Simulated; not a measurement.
A. BAs (zinc blende, F-43m)
B. zinc blende CuI
C. GaAs (zinc blende, F-43m)
D. CuCl (zinc blende, F-43m)

Unless called populations, κ holds the coherence term between modes besides the Boltzmann populations.

Question: Rank these crystals by direction-averaged lattice thermal conductivity at 300 K, highest first (a three-phonon Boltzmann calculation with natural isotopes, DFT at the PBEsol level).

Answer: A (2600 W/(m K)), C (41 W/(m K)), B (12 W/(m K)), D (2.6 W/(m K))

 Spin-orbit coupling is not included.

The result is for a perfect infinite crystal and omits four-phonon processes.

The PAW data sets were generated under PBE, with the frozen core and local potential regenerated for PBEsol.
